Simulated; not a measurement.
## C interstitial started as a split pair with N in zinc-blende BN

These are PBE, PAW (plane waves to 420 eV) values and carry that method's errors. A 2×2×2 supercell of 64 sites was used; the energies come from a 2×2×2 shifted sampling of its zone. Site at the start: split with N. Energies of charged states are corrected for periodic images (point charge plus alignment at distant sites). Dielectric constants: PBE linear response of the host. Host gap at this level: 4.46 eV. A cell of this size leaves errors of a few tenths of an eV. The semilocal functional narrows the gap, so deep levels can fall outside it. Spin–orbit coupling is left out. Each state is the lowest found from its start.

Formation energies E_f are given with the Fermi level at the valence-band maximum. Chemical conditions: B-rich (Δμ(C) = -0.53 eV, bounded by B13C2 (R-3m); only phases computed here count, gases as isolated molecules at 0 K). Reference phases: C: graphite.

The name describes the start; the neighbours show where the added atom ended.

```tsv
charge	moment (μB)	largest move off a lattice site (Å)	neighbours of the added atom at the end (Å)	image correction with alignment (eV)	E_f, B-rich (eV)	above the lowest state found at this charge (eV)
+2†	not spin-polarised	0.30	N 1.19, B 1.58, B 1.58	1.84	–	0.00
+1	1.0	0.25	N 1.23, B 1.52, B 1.52	0.60	9.48	0.00
0	0.0	0.25	N 1.27, B 1.48, B 1.48	0.00	11.21	0.00
0	not spin-polarised	0.45	N 1.25, B 1.55, B 1.60, B 1.60	0.00	12.51	1.30
−1	1.0	0.23	N 1.31, B 1.46, B 1.46	0.13	14.62	0.00
```

† Not settled in this cell, so no level is given: charge +2: level within 0.1 eV of a band edge or past it.

Starting moments that weren't kept: charge 0 began with 2 μB and ended with 0.0. Both neutral runs thus end without a moment: the 1.30 eV between them comes from the different geometries in which they settled, not from spin.

Transition levels above the valence-band maximum: ε(+1/0) = 1.72 eV; ε(0/−1) = 3.41 eV. On the lower envelope of the bound states, inside the gap: (+1/0) at 1.72 eV; (0/−1) at 3.41 eV.

Flagged in the runs: a strain field that reaches the edge of the cell.
